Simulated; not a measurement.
# TaN under a change: pressure 4.2 GPa

The reference is TaN (space group P-6m2, No. 187; a = 2.9501 Å, c = 2.8977 Å).

Now apply this change: a hydrostatic pressure of 4.2 GPa.

Calculations: PBE (plane waves to 420 eV, PAW, spin-orbit coupling left out), earlier PAW set. Γ-centred 13×13×11 mesh, Fermi–Dirac width 0.05 eV.

The volume per atom drops by 0.13 Å³ to 10.79 Å³ and the density increases by 0.18 g/cm³, from 14.82 g/cm³ to 15.00 g/cm³. The lattice parameter a shrinks by 0.013 Å, from 2.950 Å to 2.937 Å and the c/a ratio stays essentially unchanged (0.982 against 0.983). The shortest interatomic distance shrinks by 0.009 Å (2.236 Å → 2.227 Å) and the enthalpy H = E + PV relative to the base's energy comes out as +0.28 eV/atom. The band gap remains zero.

Final structure:

```yaml
crystal:
  lattice:
    - [2.93748, 0.00000, 0.00000]
    - [-1.46874, 2.54393, 0.00000]
    - [0.00000, 0.00000, 2.88744]
  atoms:
    - { symbol: Ta, position: [0.00000, 0.00000, 0.50000] }
    - { symbol: N, position: [0.66667, 0.33333, 0.00000] }
```

A case with no gap was solved on a k-mesh chosen for an insulator, which is coarse for it. With Ta present, leaving out spin-orbit coupling can change the band edges. Load acts through the strain it causes; cell and atoms are relaxed under it. No phonon test of stability was made. The final runs are not spin-polarised. This is not the structure that TaN has at room temperature and ambient pressure. A zero or small gap of TaN can be the functional's error rather than a property of the material.

The program is an electronic-structure code.
